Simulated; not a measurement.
Starting structure for OH on the 1x1 (10-10) surface of wurtzite ZnO (cut with top plane O + Zn), one in a 2x1 cell, started at the site 'bridge Zn-Zn (span 3.3 Å)'.

```
CELL_PARAMETERS angstrom
      6.55898     0.00000     0.00000
      0.00000     5.29379     0.00000
      0.00000     0.00000    28.50000
ATOMIC_POSITIONS crystal
  O  0.25000 0.37743 0.33452
  O  0.75000 0.37743 0.33452
  Zn 0.25000 0.03125 0.34633
  Zn 0.75000 0.03125 0.34633
  O  0.00000 0.87215 0.36753
  O  0.50000 0.87215 0.36753
  Zn 0.00000 0.49479 0.36289
  Zn 0.50000 0.49479 0.36289
  O  0.00000 0.37176 0.43285
  O  0.50000 0.37176 0.43285
  Zn 0.00000 0.99599 0.43628
  Zn 0.50000 0.99599 0.43628
  O  0.25000 0.87015 0.46746
  O  0.75000 0.87015 0.46746
  Zn 0.25000 0.49048 0.46515
  Zn 0.75000 0.49048 0.46515
  O  0.25000 0.37015 0.53254
  O  0.75000 0.37015 0.53254
  Zn 0.25000 0.99048 0.53485
  Zn 0.75000 0.99048 0.53485
  O  0.00000 0.87176 0.56715
  O  0.50000 0.87176 0.56715
  Zn 0.00000 0.49599 0.56372
  Zn 0.50000 0.49599 0.56372
  O  0.00000 0.37215 0.63247
  O  0.50000 0.37215 0.63247
  Zn 0.00000 0.99479 0.63711
  Zn 0.50000 0.99479 0.63711
  O  0.25000 0.87743 0.66548
  O  0.75000 0.87743 0.66548
  Zn 0.25000 0.53125 0.65367
  Zn 0.75000 0.53125 0.65367
  O  0.00000 0.53125 0.68794
  H  0.08385 0.53125 0.71601
```

All values below come from PBE (plane waves to 420 eV, PAW).

Model: 34-atom slab, 9.4 Å thick at the start under the adsorbate (thin: gaps and levels are the slab's own), 3x4x1 mesh, Fermi-Dirac 0.01 eV, dipole correction, 16 atoms held, the rest relaxed; no symmetry held; spin-polarised, no spin-orbit, no U, no dispersion correction. Held atoms (counted from 1): 1, 2, 3, 4, 5, 6, 7, 8, 9, 10, 11, 12, 13, 14, 15, 16.

Question: Which atoms move most when this structure relaxes, how far, and what energy is gained?

Answer: the energy falls by 3.21 eV. At the end it is bonded to 2 Zn. In PBE it is, or lies within 0.03 eV of, the lowest of the starts that converged. Moves over a fifth of the largest (Å, atoms counted from 1):

```tsv
atom	Δx	Δy	Δz
O33	0.00	-0.42	0.74
H34	-0.55	0.32	0.56
Zn31	-0.15	-0.20	0.33
Zn32	0.16	-0.20	0.33
O25	0.00	-0.12	-0.23
O26	0.00	-0.01	0.20
O29	-0.01	-0.11	-0.18
O30	0.02	-0.11	-0.17
Zn24	0.00	-0.03	0.19
```

Path of the relaxation:

```json
[
 {"step": "1", "E − E_final (eV)": "3.214"},
 {"step": "2", "E − E_final (eV)": "1.918"},
 {"step": "4", "E − E_final (eV)": "0.571"},
 {"step": "5", "E − E_final (eV)": "0.286"},
 {"step": "7", "E − E_final (eV)": "0.060"},
 {"step": "8", "E − E_final (eV)": "0.039"},
 {"step": "11", "E − E_final (eV)": "0.001"},
 {"step": "12", "E − E_final (eV)": "0.000"}
]
```
